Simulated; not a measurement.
## A computed series for SnO2: response to strain

Base system: SnO₂ in the rutile structure (space group P4_2/mnm, No. 136; a = 4.769 Å, c = 3.212 Å). Axes: x, y, z lie along a, b, c of the conventional cell.

Strains are applied to the cell and any free atomic positions relax.

Method: PBEsol, PAW, 420 eV (no SOC).

```csv
uniaxial strain ε_xx (%),band gap (eV)
0,0.92
0.6,0.86
1.2,?
1.8,0.76
2.4,0.72
3,0.67
```

Problem. Fit E_g = E₀ + Dε (ε in %) to the rows shown and predict the withheld row.

Solution. Least squares on the printed values gives E₀ = 0.91 eV, D = -82.2 meV per % of strain (largest residual 0.01 eV); this predicts 0.82 eV, and the run gives 0.81 eV, in agreement.

No phonon test of stability was made.
